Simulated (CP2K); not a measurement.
CP2K run on Sb₂Te₃ (R-3m, 5 atoms in the cell): self-consistent single point.

Level of theory: PBEsol, GPW, DZVP-MOLOPT-SR-GTH basis, GTH-PBE potentials (GTH_POTENTIALS) (CP2K 2026.2).

```yaml
crystal:
  lattice:
    - [10.69398, 0.00000, 0.00000]
    - [9.85727, 4.14675, 0.00000]
    - [9.85727, 1.98896, 3.63862]
  atoms:
    - { symbol: Sb, position: [0.60420, 0.60420, 0.60420] }
    - { symbol: Sb, position: [0.39580, 0.39580, 0.39580] }
    - { symbol: Te, position: [0.78254, 0.78254, 0.78254] }
    - { symbol: Te, position: [0.21746, 0.21746, 0.21746] }
    - { symbol: Te, position: [0.00000, 0.00000, 0.00000] }
```

Reference input (self-consistent single point, DFT PBE, GPW, DZVP-MOLOPT-SR-GTH basis, GTH-PBE potentials (GTH_POTENTIALS)): CUTOFF = 400 Ry; REL_CUTOFF = 50 Ry; SMEAR/METHOD = GAUSSIAN; SIGMA = 0.05 eV; KPOINTS/SCHEME = MONKHORST-PACK 4 4 4; GAMMA_CENTERED = T; XC_FUNCTIONAL = PBE; Sb/BASIS_SET = DZVP-MOLOPT-SR-GTH; Sb/POTENTIAL = GTH-PBE-q5; Te/BASIS_SET = DZVP-MOLOPT-SR-GTH; Te/POTENTIAL = GTH-PBE-q6; METHOD = GPW. This run's input differs from it in these lines:

```diff
@@ -44,3 +44,6 @@
     &XC
-      &XC_FUNCTIONAL PBE
+      &XC_FUNCTIONAL
+        &PBE
+          PARAMETRIZATION PBESOL
+        &END PBE
       &END XC_FUNCTIONAL
```

The program printed (abridged):

```
 SCF WAVEFUNCTION OPTIMIZATION

  Step     Update method      Time    Convergence         Total energy    Change
     1 NoMix/Diag. 0.30E+00      -     0.36306815       -35.7547637888 -3.58E+01
     2 Broy./Diag. 0.30E+00      -     0.02401807       -35.6932079144  6.16E-02
     3 Broy./Diag. 0.30E+00      -     0.05112952       -35.5848106170  1.08E-01
     4 Broy./Diag. 0.30E+00      -     0.00606471       -35.5589662862  2.58E-02
     5 Broy./Diag. 0.30E+00      -     0.00202411       -35.5180603868  4.09E-02
     6 Broy./Diag. 0.30E+00      -     0.00272618       -35.4991648738  1.89E-02
   [... 7 lines left out ...]
    14 Broy./Diag. 0.30E+00      -     0.00000056       -35.4938756381  7.21E-06
    15 Broy./Diag. 0.30E+00      -     0.00000013       -35.4938747756  8.62E-07
    16 Broy./Diag. 0.30E+00      -     0.00000013       -35.4938755457 -7.70E-07
    17 Broy./Diag. 0.30E+00      -     0.00000004       -35.4938756321 -8.64E-08
  *** SCF run converged in    17 steps ***

  Overlap energy of the core charge distribution:               0.00000000039831
  Self energy of the core charge distribution:                -76.89109917562422
  Core Hamiltonian energy:                                     15.75813883342054
  Hartree energy:                                              33.79515813435513
  Exchange-correlation energy:                                 -8.15607313988538
  Smearing free energy correction:                             -0.00000028476959
  Fermi energy:                                                 0.18693137004295

  Total energy:                                               -35.49387563210656
  Total energy (extrapolated to sigma->0):                    -35.49387548972177

   [... lines left out ...]

 STRESS| Analytical stress tensor [bar]
 STRESS|                        x                   y                   z
 STRESS|      x        2.85875343351E+04  -7.67968228318E+02  -4.55413663769E+02
 STRESS|      y       -7.67968228318E+02   3.22390402415E+04  -9.18313325943E+01
 STRESS|      z       -4.55413663769E+02  -9.18313325943E+01   3.23393358759E+04
 STRESS| 1/3 Trace                                             3.10553034842E+04
```

The run converged in 17 iterations. Against the reference run the pressure goes from 4.37 to 3.11 GPa, the largest force goes from 0.575 to 0.626 eV/Å and the gap on the mesh goes from 0.271 to 0.218 eV.

The starting cell comes from a database of computed structures (which also holds hypothetical and non-ambient phases and stackings), without a prior relaxation at this level. Its lattice was rescaled by a random factor within 2.5 % of one. Spin-orbit coupling is off. Values carry the incompleteness of an atom-centred basis. The potentials were made for another functional than the one used. With a pressure of about 3 GPa the cell is away from its equilibrium volume at this level.

Cost on one core of a shared machine: roughly 2 min.
